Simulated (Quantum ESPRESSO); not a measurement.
A self-consistent single point of Zn (P-3m1, 2 atoms in the cell) with Quantum ESPRESSO.

Method: PBE, PSlibrary ultrasoft (PBE) pseudopotentials (plane waves; Quantum ESPRESSO).

```
Zn
1.0
    1.33665    -2.31515     0.00000
    1.33665     2.31515     0.00000
    0.00000     0.00000     4.97475
Zn
2
Cartesian
  1.33665   0.77172   1.29369
  1.33665  -0.77172   3.73106
```

Reference input (self-consistent single point, DFT, PBE, plane waves, PSlibrary ultrasoft (PBE) pseudopotentials): ecutwfc = 50 Ry; ecutrho = 300 Ry; occupations = smearing; smearing = gaussian; degauss = 0.0073499 Ry; potentials = {Zn: Zn.pbe-dn-rrkjus_psl.1.0.0.UPF}; K_POINTS = automatic 10 10 5 0 0 0; conv_thr = 1e-09 Ry; mixing_beta = 0.3. This run's input differs from it in these lines:

```diff
@@ -29,3 +29,3 @@
 K_POINTS {automatic}
-10 10 5  0 0 0
+22 22 11  0 0 0
 CELL_PARAMETERS {angstrom}
```

The program printed (abridged):

```
     Self-consistent Calculation

     iteration #  1     ecut=    50.00 Ry     beta= 0.30

---- Real-time Memory Report at c_bands before calling an iterative solver
           211 MiB given to the printing process from OS
           174 MiB allocation reported by mallinfo(arena+hblkhd)
------------------

     Threshold (ethr) on eigenvalues was too large:
     Diagonalizing with lowered threshold

---- Real-time Memory Report at c_bands before calling an iterative solver
           263 MiB given to the printing process from OS
           179 MiB allocation reported by mallinfo(arena+hblkhd)
------------------

   [... lines left out ...]

---- Real-time Memory Report at c_bands before calling an iterative solver
           266 MiB given to the printing process from OS
           183 MiB allocation reported by mallinfo(arena+hblkhd)
------------------

     total energy              =    -296.68656079 Ry
     estimated scf accuracy    <          4.3E-09 Ry

     iteration # 10     ecut=    50.00 Ry     beta= 0.30

---- Real-time Memory Report at c_bands before calling an iterative solver
           267 MiB given to the printing process from OS
           183 MiB allocation reported by mallinfo(arena+hblkhd)
------------------
     End of self-consistent calculation

     the Fermi energy is    10.8707 ev

!    total energy              =    -296.68656079 Ry
     estimated scf accuracy    <          4.4E-11 Ry
     smearing contrib. (-TS)   =      -0.00018143 Ry
     internal energy E=F+TS    =    -296.68637936 Ry

     convergence has been achieved in  10 iterations

     Forces acting on atoms (cartesian axes, Ry/au):

     atom    1 type  1   force =     0.00000000    0.00000000   -0.00414014
     atom    2 type  1   force =     0.00000000    0.00000000    0.00414014

     Total force =     0.005855     Total SCF correction =     0.000059

          total   stress  (Ry/bohr**3)                   (kbar)     P=      -31.95
  -0.00024082  -0.00000000   0.00000000          -35.43       -0.00        0.00
  -0.00000000  -0.00024082   0.00000000           -0.00      -35.43        0.00
   0.00000000   0.00000000  -0.00017001            0.00        0.00      -25.01

   JOB DONE.
```

The run converged in 10 iterations. Against the reference run the free energy rises by 7.8 meV/atom, the pressure moves little (-3.18 to -3.20 GPa) and the largest force goes from 0.091 to 0.106 eV/Å.

The starting cell has typed, rounded lattice constants, without a prior relaxation at this level. Its lattice was rescaled by up to half a per cent. One atom was moved a little off its site on purpose. With a pressure of about -3 GPa the cell is away from its equilibrium volume at this level.

Cost on one core of a shared machine: roughly 3 min.
